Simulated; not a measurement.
MgTe under load (space group P6_3mc), PBEsol with spin-orbit coupling, rigid bands. Condition of this run: hydrostatic pressure 5 GPa (the target of the relaxation), with the wurtzite structure kept, though real MgTe turns to the NiAs type under such pressure. Band gap 2.62 eV, N_c = 6.26e18 cm⁻³ and N_v = 3.36e19 cm⁻³ at 300 K, conductivity masses along y (a = (4.40, 0.00, 0.00) Å; b = (-2.20, 3.81, 0.00) Å; c = (0.00, 0.00, 7.14) Å) of 0.315 mₑ (electrons) and 1.29 mₑ (holes). Take k_BT = 0.02585 eV.

Task: What thermal injection velocity √(2k_BT/πm) limits a ballistic channel along the direction named?

Result: 9.59e6 cm/s for electrons and 4.74e6 cm/s for holes, a ratio of √(m_h/m_e) = 2.02, for dilute carriers.

Task: A film of it is 8 nm thick, with its normal along the direction named. Estimate the confinement energies in an infinite well.

Result: ħ²π²/(2m t²) = 0.376 eV·nm²/(m/mₑ × t²) gives 18.7 meV for electrons and 4.55 meV for holes, so the gap would widen to about 2.64 eV. Finite barriers and nonparabolic bands lower this, and with several valleys or bands the heaviest mass along the normal sets the lowest level, not this average.

Task: Find the intrinsic carrier density and the intrinsic Fermi level.

Result: n_i = √(N_c N_v) exp(−E_g/2k_BT) = 1.45e19 × exp(−50.67) = 1.4e-3 cm⁻³. The level lies (k_BT/2) ln(N_v/N_c) = 22 meV from mid-gap (positive towards the conduction band). Each 0.1 eV added to the gap lowers n_i by a factor of 6.9.

Rigid bands with the computed gap; masses take one relaxation time for all states.
